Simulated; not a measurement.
Substrate model: C(100) 2x1 dimer surface, 2 rows of 3 dimers, 6 layers, bottom layer H-capped and fixed, every top atom capped by H; cell 10.1 x 7.5 Å; about 4 Å thick over the host's atoms, 24 atoms held. Level of theory: PBE-D3(BJ) (plane waves to 420 eV, PAW). k mesh 1 x 2 x 1. The slab states were run without spin polarisation. Slab thickness, cell and mesh are as stated and are not converged limits. Energies are static: no zero-point or thermal part. Each state was relaxed from one prepared geometry.

One HF a cell is brought to the product of an earlier step (HF adds across C-C bond number 1 of a surface C: F to it, H to its neighbour). Relaxed result near the molecule:

```
atom   x (Å)  y (Å)  z (Å)
-----  -----  -----  -----
H(14)  3.123  0.639  7.367
H(30)  2.982  3.140  7.380
C(48)  6.103  0.627  6.377
C(49)  7.761  0.632  6.360
C(50)  5.701  1.882  5.565
C(51)  8.157  1.888  5.540
C(52)  6.922  1.927  4.650
H(62)  8.180  0.621  7.375
H(63)  5.695  0.599  7.394
C(64)  5.457  3.145  6.386
C(65)  8.248  3.144  6.394
C(66)  5.701  4.406  5.564
C(67)  8.158  4.400  5.539
C(68)  6.922  4.361  4.650
H(78)  9.172  3.143  6.960
H(79)  4.423  3.147  6.647
C(80)  6.102  5.660  6.376
C(81)  7.761  5.656  6.360
H(94)  8.179  5.666  7.375
H(95)  5.697  5.681  7.394
F(p0)  5.926  3.157  7.795
H(p1)  7.508  3.148  7.175
F(q0)  4.276  1.841  9.339
H(q1)  4.917  2.345  8.850
```

Problem. What is the adsorption energy against the free HF and the slab before, and how much of it is dispersion?

Solution. -0.39 eV (negative: bound); the D3 term gives -0.09 eV of it. Its closest contacts to the rest of the cell: H(q1)...F(p0) 1.67 Å, H(q1)...H(79) 2.40 Å, H(q1)...H(63) 2.40 Å.
